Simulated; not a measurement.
# BeS, response to strain

Take BeS in the zinc blende structure (space group F-43m, No. 216; a = 4.876 Å) as the base. Axes: x, y, z lie along the cube axes.

Strains are applied to the cell and any free atomic positions relax; under stress the whole cell relaxes.

Levels (PAW): PBE (420 eV, scalar-relativistic without spin-orbit coupling); r2SCAN (500 eV, no spin-orbit coupling); HSE06 (420 eV, spin-orbit coupling left out); PBE+SOC (420 eV, noncollinear with spin-orbit coupling).

Band gaps by level, all at the geometries relaxed with PBE:

| case | PBE | r2SCAN | HSE06 | PBE+SOC |
|---|---|---|---|---|
| base | 3.15 eV | 3.60 eV | 4.09 eV | 3.11 eV |
| isotropic strain −0.66 % | 3.10 eV | 3.56 eV | 4.05 eV | 3.07 eV |
| uniaxial strain ε_yy = +3.66 % | 3.07 eV | 3.52 eV | 4.02 eV | 3.04 eV |
| tensor shear ε_yz = +2.17 % | 2.92 eV | 3.36 eV | 3.86 eV | 2.91 eV |
| tensor shear ε_xy = −0.57 % | 3.10 eV | 3.55 eV | 4.05 eV | 3.08 eV |
| uniaxial stress, 8 GPa tension along x | 2.89 eV | 3.33 eV | 3.83 eV | 2.86 eV |

Single points use the geometry relaxed with PBE. The hybrid gap comes from the SCF mesh plus the semilocal run's edge points and a few special points and is an upper bound. Differences between runs with and without spin-orbit coupling are approximate. Stability under load was not tested beyond the relaxation.
